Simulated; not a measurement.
Cubic perovskite SrHfO3 (cubic high-temperature phase), treated with r²SCAN+SOC (PAW).

Run with plane-wave cutoff 560 eV, 8×8×8 k mesh, Fermi–Dirac smearing 0.01 eV, PAW data made under PBE.

Cell (measured lattice):

```xyz
5
Lattice="4.1138 0.0000 0.0000 0.0000 4.1138 0.0000 0.0000 0.0000 4.1138" Properties=species:S:1:pos:R:3 pbc="T T T"
O      2.0569     0.0000     0.0000
O      0.0000     2.0569     0.0000
O      0.0000     0.0000     2.0569
Sr     2.0569     2.0569     2.0569
Hf     0.0000     0.0000     0.0000
```

Question: What does this level give for the band gap and smallest direct gap on the k points sampled?

Answer: 
- band gap: 4.29 eV (indirect)
- smallest direct gap on the k points sampled: 4.41 eV

Note: held by symmetry at 0 K, a high-temperature phase can be a saddle point; cell and atoms aren't relaxed at this level (pressure 0.4 GPa).

It cost very roughly 2.1 core-minutes of CPU time.
